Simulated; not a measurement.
**Input and output of a self-consistent single point for a (110) slab of PdIn (cut from a parent of space group no. 221; 8 atoms in the cell) (unnamed code)**

Level of theory: PBE (plane waves, PAW; the unnamed code).

The input file:

Unnamed-code input:
```yaml
crystal:
  lattice:
    - [3.25975000, 0.00000000, 0.00000000]
    - [0.00000000, 4.60998300, 0.00000000]
    - [0.00000000, 0.00000000, 20.91488400]
  atoms:
    - { symbol: In, position_ang: [1.62987500, 2.30499150, 7.00000253] }
    - { symbol: Pd, position_ang: [0.00000000, 0.00000000, 7.00000253] }
    - { symbol: In, position_ang: [1.62987500, 0.00000000, 9.30499006] }
    - { symbol: Pd, position_ang: [0.00000000, 2.30499150, 9.30499006] }
    - { symbol: In, position_ang: [1.62987500, 2.30499150, 11.60989394] }
    - { symbol: Pd, position_ang: [0.00000000, 0.00000000, 11.60989394] }
    - { symbol: In, position_ang: [1.62987500, 0.00000000, 13.91488147] }
    - { symbol: Pd, position_ang: [0.00000000, 2.30499150, 13.91488147] }
basis:
  ecutwfc: 420.0
kpoints:
  mp_grid: { grid: [7, 5, 1] }
hamiltonian:
  xc: pbe
  pseudopotentials: { kind: paw }
scf:
  occupations: { method: gaussian, width: 0.1 }
output:
  forces: true
  eigenvalues: true
  stress: true
```

Output, abridged:

```
WARN dft: RAYON_NUM_THREADS=1 ignored (pool sized by the plan → 1); use --threads N
Pseudopotentials: kind: paw
Pseudopotential: In, paw, valence charge 13
Pseudopotential: Pd, paw, valence charge 18
Crystal: 8 atoms, lattice volume = 314.296 Å³
Basis set: ecut = 420 eV, 6189 PW (Γ), exchange–correlation on 48×64×288 points (8 copies of the dense FFT grid, shifted against one another)
Bands: 75, of which v1, the nominal top of the filled ones, is band 62 counted from 1 (61 counted from 0)
Symmetry: 8 space group operations
Space group: Pmma (ITA 51), of the structure as read, at distance tolerance 6.8e-5 Å
k-points: 12 of 35
Initial density: superposition of atomic densities (neutral atoms: chi_scale 0, normalization atom), corrected by the library's trained network
Initial wavefunctions: pseudopotential atomic-orbital guess
Eigensolver: davidson
Functional: x = pbe(κ = 0.804, μ = 0.2195149727645171), c = pbe(β = 0.06672455060314922)
SCF iter   1: F=—  HF=-50285.263121 eV  |F-HF|=—  |Δ(HF+E_count)|=         —  Δρ=2.16e-3  dr2=1.43e-2  ethr=1.77e-3  ⟨swp⟩=8.2  Hψ=4050  notcnv=0  defer=14
all-band conjugate gradients solve this SCF's bands
preconditioner: auto → LDOS
SCF iter   2: F=—  HF=-50285.260216 eV  |F-HF|=—  |Δ(HF+E_count)|=   2.90e-3  Δρ=2.11e-3  dr2=1.97e-2  ethr=1.16e-5  ⟨swp⟩=3.4  Hψ=2264  notcnv=0  defer=47
SCF iter   3: F=—  HF=-50285.257542 eV  |F-HF|=—  |Δ(HF+E_count)|=   2.67e-3  Δρ=7.10e-4  dr2=1.93e-3  ethr=1.16e-5  ⟨swp⟩=2.0  Hψ=1560  notcnv=0  defer=47
SCF iter   4: F=—  HF=-50285.257203 eV  |F-HF|=—  |Δ(HF+E_count)|=   3.40e-4  Δρ=1.06e-4  dr2=5.12e-5  ethr=1.55e-6  ⟨swp⟩=2.2  Hψ=1176  notcnv=0  defer=47
SCF iter   5: F=—  HF=-50285.257424 eV  |F-HF|=—  |Δ(HF+E_count)|=   2.21e-4  Δρ=3.37e-5  dr2=4.10e-6  ethr=4.13e-8  ⟨swp⟩=2.7  Hψ=1723  notcnv=0  defer=47
SCF iter   6: F=—  HF=-50285.257424 eV  |F-HF|=—  |Δ(HF+E_count)|=   2.41e-8  Δρ=8.31e-6  dr2=3.78e-7  ethr=3.31e-9  ⟨swp⟩=2.2  Hψ=1363  notcnv=0  defer=47
SCF iter   7: F=-50285.257424 eV  HF=-50285.257424 eV  |F-HF|=2.18e-9  |Δ(HF+E_count)|=   1.00e-8  Δρ=3.28e-6  dr2=3.36e-8  ethr=8.06e-11  ⟨swp⟩=14.5  Hψ=4715  notcnv=0
SCF 1 converged in 7 iterations: F = -50285.257424 eV  dr2 = 3.36e-8
SCF converged after 7 iterations
Free energy (F): -50285.257424 eV
Harris-Foulkes:  -50285.257424 eV  (|F-HF|=2.18e-9)
Internal energy: -50285.247382 eV  (E = F + TS)
E sigma→0 (E₀):  -50285.252403 eV
Entropy (-TS):   -0.010042 eV (-1.255 meV/atom)
Fermi energy:    5.003358 eV
--- Per-component energies (eV) ---
  E_band       = -2028.189438
  E_kinetic    = 3036.112289
  E_local      = -115982.232858  (includes V_loc(G=0)·N_el)
  E_nonlocal   = 2340.008652
  E_hartree    = 56182.029372
  E_xc         = -1536.785866
  E_vxc        = -1245.051488  (∫ρ·V_xc dr)
  E_paw        = -31626.786875  (= ΣΔE_a)
  E_vpaw       = -2541.088008  (= ΣTr[D̂ρ^β])
  E_aug_tail   = 0.000925  (compensation charges beyond the density's cutoff)
  E_ewald      = 37302.406980
  E_smearing   = -0.010042  (= −TS)
  E_closure    = 0.000000  (closes the sum)
  Σ components = -50285.257424   (vs F -50285.257424, Δ=0.00e0)
--- Forces (eV/Å), atoms counted from 1 ---
  atom   1  In     0.00000000     0.00000000    -0.87460446
  atom   2  Pd     0.00000000     0.00000000     0.39464211
  atom   3  In     0.00000000     0.00000000    -0.36559172
  atom   4  Pd     0.00000000     0.00000000     0.36409741
  atom   5  In     0.00000000     0.00000000     0.36559172
  atom   6  Pd     0.00000000     0.00000000    -0.36409741
  atom   7  In     0.00000000     0.00000000     0.87460446
  atom   8  Pd     0.00000000     0.00000000    -0.39464211
  max |Σ_I F_I| component: 5.55e-17 eV/Å
--- Stress (GPa, compression-positive) ---
       -0.357564       0.000000       0.000000
        0.000000      -0.403174       0.000000
        0.000000       0.000000       1.693466
  P = ⅓ Tr σ = 0.3109 GPa (3.109 kbar)
  The stress holds the Pulay correction. Without it, at fixed plane waves, as pw.x and ABINIT print it: P = 0.2768 GPa
--- Band table (eV; the first three rows and the last of 12) ---
  k-point 0: bands = ["-79.7258", "-79.7242", "-79.2650", "-79.2650", "-45.4947", "-45.4883", "-45.4881", "-45.4855", "-45.4796", "-45.4733", "-45.1095", "-45.1095", "-45.0120", "-45.0120", "-44.9253", "-44.9253", "-10.1160", "-10.0524", "-10.0269", [...]
  k-point 1: bands = ["-79.7256", "-79.7244", "-79.2650", "-79.2650", "-45.4948", "-45.4901", "-45.4879", "-45.4858", "-45.4781", "-45.4734", "-45.1097", "-45.1097", "-45.0121", "-45.0121", "-44.9253", "-44.9253", "-10.1055", "-10.0515", "-9.9890", [...]
  k-point 2: bands = ["-79.7252", "-79.7247", "-79.2650", "-79.2650", "-45.4946", "-45.4930", "-45.4873", "-45.4865", "-45.4756", "-45.4740", "-45.1100", "-45.1100", "-45.0121", "-45.0121", "-44.9253", "-44.9253", "-10.0818", "-10.0601", "-9.9092", [...]
  k-point 11: bands = ["-79.7237", "-79.7233", "-79.2635", "-79.2635", "-45.5184", "-45.5175", "-45.4915", "-45.4899", "-45.4730", "-45.4714", "-45.1071", "-45.1071", "-45.0422", "-45.0422", "-44.9228", "-44.9228", "-10.0394", "-10.0319", "-9.9306", [...]
```

The run converged in 7 iterations.

The starting cell has typed, rounded lattice constants, without a prior relaxation at this level. The slab is cut from that crystal, and its faces are unrelaxed. Its lattice was rescaled by up to half a per cent. Spin polarisation is off.
